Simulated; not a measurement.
Step by step: energy change on adding 2 H to slab B from H2 (gas)

Subject: the energy change on adding 2 H to slab B from H2 (gas). Reaction: cell B + H2 (gas) → cell A. Negative: the products are lower in energy.

A: a slab of Au (fcc, Fm-3m) cut along (111), 14 atoms, hexagonal cell of 5.88 Å (29.9 Å²), symmetry P3m1 within 0.02 Å, 5.8 Å thick under 16 Å of vacuum, in-plane vectors held at the crystal's; planes from bottom to top: Au4 × 3 | H2, its two faces unlike (dipole correction applied); added, foreign or displaced atoms, above the top plane: H bound to 3 Au at 1.88 Å; H bound to 3 Au at 1.89 Å; against B it holds 2 H more, on a cell with four atoms a plane. Spin state of A with PBE: run without spin.

B: a slab of Au (fcc, Fm-3m) cut along (111), 12 atoms, hexagonal cell of 5.88 Å (29.9 Å²), symmetry P-3m1 within 0.02 Å, 4.8 Å thick under 16 Å of vacuum, in-plane vectors held at the crystal's; planes from bottom to top: Au4 × 3; all atoms within 0.5 Å of the crystal's sites, so no reconstruction; spin state with PBE: run without spin.

The program with PAW potentials; structures come from PBE relaxations, nuclei static, no net charge. The program runs with its PAW set soft_1. Other levels take these structures. The lattices are those relaxed with PBE, so at other levels the solids can be strained, which adds to the spread. A dispersion term (D3(BJ), or D4 for r2SCAN) was computed beside these levels and is taken off wherever the name lacks it. Space groups of crystals are read within 0.01 Å. The runs are scalar-relativistic, without spin-orbit coupling. Cell A has symmetry P3m1 within 0.02 Å and got no random move, so less symmetric positions, which may lie lower, weren't tried.

Total energies of the cells in eV, at zero smearing width. They compare only within one column; the weights balance every element.

| cell | atoms | weight | r2SCAN | RPBE |
|---|---|---|---|---|
| A: Au(111) slab with 2 H | 14 | +1 | -158009.70186 | -158014.63155 |
| B: Au(111) slab | 12 | −1 | -157978.06370 | -157983.21427 |
| H2 (gas) | 2 | −1 | -31.88931 | -32.07063 |

r2SCAN: (-158009.70186) − (-157978.06370) − (-31.88931) = 0.251 eV.

RPBE: (-158014.63155) − (-157983.21427) − (-32.07063) = 0.653 eV.

What follows from the r2SCAN value: Per mole of the reaction as written, 0.251 eV × 96.485 = 24.2 kJ.
